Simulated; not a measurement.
A 95-atom cell of O vacancy + N on the O site + N on the O site in polar orthorhombic HfO2, charge +1, off equilibrium (a step of a relaxation). Calculation: PBE, PAW (plane waves to 420 eV). 2×2×2 shifted k-points, spin-polarised from a moment of 1 μB. The relaxation began from the geometry relaxed at the charge before, with small random moves.

```
95
Lattice="10.588 0.000 0.000 0.000 10.138 0.000 0.000 0.000 10.202" Properties=species:S:1:pos:R:3 pbc="T T T"
Hf     0.104     1.466     1.161
Hf     2.651     1.440     3.893
Hf     2.762     3.677     1.444
Hf     5.162     3.755     3.903
O      1.205     2.766    -0.049
N      1.380     2.392     2.629
O      1.818     0.343     0.514
O      3.327     4.683     3.225
O      3.834     2.325     0.078
O      4.159     2.392     2.675
O      4.553     4.723     0.619
Hf     0.218     1.366     6.425
Hf     2.492     1.351     8.965
Hf     2.835     3.751     6.446
Hf     5.096     3.751     9.021
O      0.705     0.349     8.216
O      1.254     2.741     5.201
O      1.441     2.710     7.688
O      1.886     0.305     5.562
O      3.342     4.736     8.271
O      3.951     2.360     5.189
O      4.097     2.350     7.742
O      4.603     4.747     5.719
Hf     0.170     6.398     1.312
Hf     2.458     6.425     3.872
Hf     2.783     8.844     1.342
Hf     5.042     8.848     3.831
O      0.719     5.387     3.126
O      1.187     7.745     0.042
O      1.323     7.842     2.598
O      1.938     5.402     0.644
N      3.285     9.835     3.152
O      3.872     7.427     0.041
O      4.015     7.344     2.585
O      4.534     9.799     0.533
Hf     0.188     6.364     6.463
Hf     2.485     6.444     9.015
Hf     2.811     8.800     6.398
Hf     5.105     8.796     8.958
O      0.724     5.415     8.263
O      1.204     7.746     5.173
O      1.445     7.802     7.713
O      1.969     5.434     5.721
O      3.356     9.818     8.190
O      3.854     7.426     5.149
O      4.080     7.426     7.691
O      4.579     9.827     5.702
Hf     5.438     1.356     1.366
Hf     7.789     1.352     3.839
Hf     8.084     3.731     1.326
Hf    10.491     3.642     3.801
O      6.085     0.322     3.126
O      6.478     2.707     0.057
O      6.729     2.737     2.599
O      7.237     0.351     0.592
O      8.653     4.691     3.150
O      9.132     2.384    -0.014
O      9.321     2.271     2.533
O      9.848     4.729     0.563
Hf     5.497     1.372     6.443
Hf     7.746     1.357     8.958
Hf     8.135     3.712     6.384
Hf    10.382     3.744     8.918
O      6.011     0.341     8.229
O      6.563     2.721     5.137
O      6.734     2.744     7.695
O      7.247     0.351     5.686
O      8.653     4.757     8.205
O      9.218     2.314     5.103
O      9.367     2.345     7.660
O      9.906     4.703     5.708
Hf     5.431     6.446     1.287
Hf     7.710     6.389     3.844
Hf     8.115     8.792     1.309
Hf    10.328     8.550     3.936
O      5.992     5.429     3.107
O      6.504     7.812     0.022
O      6.690     7.812     2.575
O      7.210     5.417     0.576
O      8.842     9.857     3.100
O      9.133     7.432     0.045
O      9.284     7.336     2.601
O      9.897     9.796     0.627
Hf     5.475     6.447     6.415
Hf     7.765     6.429     8.967
Hf     8.102     8.808     6.435
Hf    10.431     8.795     8.985
O      5.993     5.431     8.265
O      6.514     7.796     5.139
O      6.724     7.798     7.697
O      7.222     5.410     5.669
O      8.646     9.801     8.238
O      9.146     7.371     5.138
O      9.378     7.431     7.691
O      9.873     9.747     5.686
```

Problem. Which atoms (counted from 1) feel the largest forces, and how much energy is released by the end of this relaxation?

Solution. 
```
atom     Fx     Fy     Fz  size (eV/Å)
----  -----  -----  -----  -----------
Hf2   -0.54   1.44   2.10         2.60
Hf27   1.58  -1.48   1.03         2.40
Hf26  -0.14  -0.68  -1.64         1.79
Hf48   0.88   0.17  -1.39         1.66
Hf75  -1.06   0.56   0.75         1.41
N32   -0.12  -0.78  -0.96         1.24
```
Relaxation lowers the energy by 0.87 eV.
